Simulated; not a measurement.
A geometry from early in the relaxation of N on the 1x1 (110) surface of bcc W, one in a 2x2 cell, started at the site 'hollow W-W-W'.

```yaml
crystal:
  lattice:
    - [5.51535, 0.00000, 0.00000]
    - [-1.83845, 5.19992, 0.00000]
    - [0.00000, 0.00000, 26.00000]
  atoms:
    - { symbol: W, position: [0.25000, 0.25000, 0.37289] }
    - { symbol: W, position: [0.25000, 0.75000, 0.37289] }
    - { symbol: W, position: [0.75000, 0.25000, 0.37289] }
    - { symbol: W, position: [0.75000, 0.75000, 0.37289] }
    - { symbol: W, position: [0.00000, 0.00000, 0.45653] }
    - { symbol: W, position: [0.00000, 0.50000, 0.45653] }
    - { symbol: W, position: [0.50000, 0.00000, 0.45653] }
    - { symbol: W, position: [0.50000, 0.50000, 0.45653] }
    - { symbol: W, position: [0.25000, 0.25000, 0.54347] }
    - { symbol: W, position: [0.25000, 0.75000, 0.54347] }
    - { symbol: W, position: [0.75000, 0.25000, 0.54347] }
    - { symbol: W, position: [0.75000, 0.75000, 0.54347] }
    - { symbol: W, position: [0.00000, 0.00000, 0.62711] }
    - { symbol: W, position: [0.00000, 0.50000, 0.62711] }
    - { symbol: W, position: [0.50000, 0.00000, 0.62711] }
    - { symbol: W, position: [0.50000, 0.50000, 0.62711] }
    - { symbol: N, position: [0.18750, 0.31250, 0.69250] }
```

Slab: 17 atoms, 6.6 Å thick at the start under the adsorbate (thin: gaps and levels are the slab's own); k 6x6x1, smearing 0.1 eV, dipole-corrected; one frame; start symmetry kept, larger cells not searched; no spin, no spin-orbit, no U, no dispersion correction.

**Question.** Which of the free atoms feel forces over three tenths of the largest in PBE, and what are they? Held atoms (counted from 1): 1, 2, 3, 4, 5, 6, 7, 8.

**Answer.** 

```tsv
atom	Fx (eV/Å)	Fy	Fz
N17	0.22	-0.15	-5.48
W13	0.07	0.74	2.20
W16	-0.67	-0.31	2.20
W14	0.41	-0.29	1.77
```
